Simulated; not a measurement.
Defect: interstitial Li in diamond with all lengths changed by -1 %, charge state +1. All values below come from PBE, PAW (plane waves to 420 eV).

Settings: 64 host sites, the strained lattice (strain from the relaxed PBE one, atoms relaxed), a 2×2×2 k-point mesh shifted by half a step, smearing 0.01 eV, spin-restricted, no image-charge correction. No zero-point or tunnelling terms. The host's phase is taken as given; its stability against other phases was not computed. The charge state is imposed; whether it is stable for some Fermi level was not computed. Sites that were not tried may lie lower.

Barriers: single points on a 3×3×3 k-point mesh shifted by half a step at the bands' geometries.

The only route run: one Li atom jumps by itself; the atom moves 1.53 Å along (0.25, 0.25, 0.25) of the unit cell; the moving atom starts with neighbours 4 C at 1.61, 6 C at 1.82 Å and ends with 4 C at 1.61, 6 C at 1.82 Å. Its barrier is 1.95 eV. The saddle point's order was not checked, and it lies on a symmetry element of the cell, where a band can be held. The defect has 4 equivalent sites to jump to, 1.53 Å away. Attempt frequency: 18 THz from the moving atom's own harmonic modes, a rough value.

### Question
Estimate the defect's diffusion coefficient at 300 K, how far it wanders in 1 h, and how much an error of 0.1 eV in the barrier would matter.

### Answer
kT = 0.0259 eV, so each jump happens at Γ = ν exp(−E/kT) = 1.8e13 × exp(−75.43) ≈ 3.1e-20 s⁻¹. For uncorrelated jumps in a cubic host D = z λ² Γ / 6 = 4 × (1.53 Å)² × 3.1e-20 / 6 ≈ 4.8e-36 cm²/s. The root-mean-square distance is √(6Dt) ≈ 3e-9 nm, less than one jump, so the defect is frozen in. An error of 0.1 eV changes D by a factor exp(0.1/kT) ≈ 48, and the distance by its square root. This is the isolated defect's own diffusivity; trapping, its concentration and zero-point motion are left out.
